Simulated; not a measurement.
**A computed series for YNi2B2C: magnetic orders**

Consider YNi$_{2}$B$_{2}$C (space group I4/mmm, No. 139; non-magnetic; a cell from a computed database, its experimental status unchecked).

```
YNi2B2C
1.0
   -1.75076     1.75076     5.16503
    1.75076    -1.75076     5.16503
    1.75076     1.75076    -5.16503
Y Ni B C
1 2 2 1
Direct
  0.50000   0.50000   0.00000
  0.75000   0.25000   0.50000
  0.25000   0.75000   0.50000
  0.14446   0.14446   0.00000
  0.85554   0.85554   0.00000
  0.00000   0.00000   0.00000
```

Each order is relaxed in cell and atoms; arrows give the starting signs on the magnetic atoms.

Computed with PBEsol, without spin-orbit coupling.

```tsv
change	c/a ratio	lattice parameter a
base	2.950	3.502 Å
↑↓↑↓ start, q = (1/2, 1/2, 1/2), 12 atoms	2.952	3.501 Å
non-magnetic	2.950	3.502 Å
↑↓ start, q = (0, 0, 0), 6 atoms	2.950	3.501 Å
↑↓↓↑ start, q = (0, 0, 1/2), 12 atoms	2.947	3.503 Å
↑↓↓↑ start, q = (1/2, 1/2, 1/2), 12 atoms	2.952	3.501 Å
↑↓↓↑ start, q = (0, 1/2, 0), 12 atoms	2.946	3.503 Å
```

Whether these cells are dynamically stable was not tested. The starting moments died away in every magnetic start, and the final runs are not spin-polarised. All rows are thus the same non-magnetic state, and their small differences in c/a and a are numerical scatter of the relaxations, not an effect of magnetic order. Another magnetic solution may exist. An odd electron count without spin: YNi2B2C.
